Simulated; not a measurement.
## CdI2 (P3m1, No. 156, 24 atoms in the cell; start mp-570019; a measured phase of this formula has another space group)

The numbers are results of PBE-D3(BJ) (plane waves, PAW), not measurements.

Cell: relaxed at this level.

| Item | Value |
|---|---|
| interlayer binding energy | 14.0 meV/Å² |
| layer repeat distance | 6.827 Å |
| gap between the layers | 3.366 Å |

Note: a polar monolayer was run without dipole correction; the relaxation could not lower the start's symmetry, so the cell can be a saddle point above a distorted one.

Spin–orbit coupling is not included.

Static lattice: no zero-point or thermal effects.

It cost very roughly 70 core-minutes of CPU time.

A start named mp-… is a Materials Project structure, which need not be a measured phase.
